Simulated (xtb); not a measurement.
xtb 6.7.1, GFN2-xTB: Cu(Br)(acac)(tmeda) (CC1=CC(C)=[O]->[Cu]2([Br])([O]1)<-[N](C)(C)CC[N]->2(C)C), charge 0, multiplicity 2, 40 atoms. The geometry is a generated start, not checked to be a minimum at this level.

```
Property                                                                                                        Value
------------------------  -------------------------------------------------------------------------------------------
method                                                                                                       GFN2-xTB
--acc                                                                                                     1 (default)
--etemp (K)                                                                                             300 (default)
detailed input (--input)  none: ANC optimiser, Lindh (1995) Hessian, microcycle=20, maxdispl=1.0, hlow=0.01 (default)
basis functions                                                                                                   103
valence electrons                                                                                                 107
```

Charge 0 and multiplicity 2 are set for this test and not shown to be the ground state. GFN-xTB has no spin term: --uhf 1 sets the occupations alone.

The structure is relaxed from this start with --opt LEVEL for the levels crude, sloppy, loose, lax, normal, tight, vtight, extreme, once each. Up to the end of the extreme run atoms move by at most 2.1 Å along an axis.

What is the loosest level that ends within 1 meV of the extreme run, and how many cycles does it take?

normal: 78 cycles against 115, ending 0.71 meV above.

```csv
level,cycles,energy above the extreme run (meV),gradient norm (eV/Å)
crude,1,110,0.14
sloppy,1,110,0.14
loose,1,110,0.14
lax,4,110,0.093
normal,78,0.71,0.050
tight,90,0.047,0.0099
vtight,95,0.037,0.0041
extreme,115,—,0.00064
```
